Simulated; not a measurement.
Here is the system:

End structure of the (117) surface of germanium, 3 pairs of surface atoms bonded, Cl on both atoms of one pair (paired Ge at depth 0.0 Å), H elsewhere (bottom of the slab: built like the top, H on every dangling bond, free):

```xyz
68
Lattice="8.1459 0.0000 0.0000 2.0365 14.5433 0.0000 0.0000 0.0000 30.0000" Properties=species:S:1:pos:R:3 pbc="T T T"
Ge     4.0706     5.5183     9.8307
Ge     8.1487     5.5464     9.8619
Ge     2.8037    10.5399    10.2848
Ge     5.3441    10.5366    10.2841
Ge     4.0752     3.0386    10.3479
Ge     8.1438     3.0558    10.3586
Ge     2.0542     6.4404    10.9552
Ge     6.0920     6.4252    10.9516
Ge     6.0332    12.7410    11.2063
Ge     2.1150    12.7467    11.1990
Ge     2.0396     2.6702    11.7216
Ge     6.1065     2.6491    11.7254
Ge     6.0566     8.7670    11.8824
Ge     2.0876     8.7844    11.8954
Ge     4.0718    13.2010    12.6415
Ge     8.1492    13.0589    12.5114
Ge     6.1111     4.8440    12.8486
Ge     2.0344     4.8585    12.8482
Ge     4.0823     9.0665    13.3783
Ge     8.1348     9.1118    13.2862
Ge     6.1125     0.8520    13.5010
Ge     2.0337     0.9481    13.5559
Ge     4.0729     5.1329    14.1746
Ge     8.1459     5.1329    14.1746
Ge     8.1459    11.4065    14.3762
Ge     4.0729    11.4065    14.3762
Ge     4.0729     1.1406    14.9811
Ge     8.1459     1.1406    14.9811
Ge     8.1459     7.4142    15.1828
Ge     4.0729     7.4142    15.1828
Ge     6.1027    11.7088    15.8540
Ge     2.0423    11.6095    15.7980
Ge     8.1365     3.4806    15.9790
Ge     4.0845     3.4282    16.0657
Ge     6.1132     7.7070    16.5181
Ge     2.0330     7.6922    16.5188
Ge     2.0361    13.8959    16.7177
Ge     6.1079    14.0409    16.8506
Ge     6.1578     3.7569    17.4727
Ge     1.9902     3.7379    17.4593
Ge     2.0615     9.8938    17.6382
Ge     6.0812     9.9157    17.6329
Ge     8.2230    14.3454    18.1580
Ge     3.9938    14.3392    18.1614
Ge     2.0526     6.0786    18.3969
Ge     6.0929     6.0949    18.4007
Ge     8.1413     9.5026    18.9769
Ge     4.0745     9.4893    19.0327
Ge     1.2683     1.9982    19.0835
Ge     6.8743     2.0026    19.0832
Ge     8.1482     6.9812    19.4877
Ge     4.0697     7.0002    19.5233
H      4.0685     5.7403     8.2903
H      8.1505     5.7612     8.3198
H      2.2859    10.3332     8.8322
H      5.8610    10.3366     8.8302
H      4.0638     2.2188     9.0251
H      8.1545     2.2531     9.0249
H      6.0441    13.7922    10.0529
H      2.1066    13.7986    10.0464
H      8.2146    13.2885    19.3000
H      3.9984    13.2772    19.3022
Cl     8.1530    10.6086    20.8862
H      4.0643    10.3047    20.3518
H      1.7945     2.2118    20.5291
H      6.3517     2.2111    20.5309
Cl     8.1511     6.6747    21.6704
H      4.0683     6.7619    21.0554
```

Slab: 68 atoms, 13.7 Å thick at the start with caps and adatoms (thin: gaps and levels are the slab's own); k 4x2x1, smearing 0.025 eV, dipole-corrected; 8 atoms held, the rest relaxed; no symmetry held; no spin, no spin-orbit, no U. In PBE it is, or lies within 0.01 eV a 1x1 cell of, the lowest of the 2 structures of its composition computed so far; larger cells were not tried.

Q: Predict the gap of the slab on its k-mesh from PBE.

A: 0.89 eV

Q: Give the highest filled level below the top vacuum level at the level PBE.

A: 5.46 eV
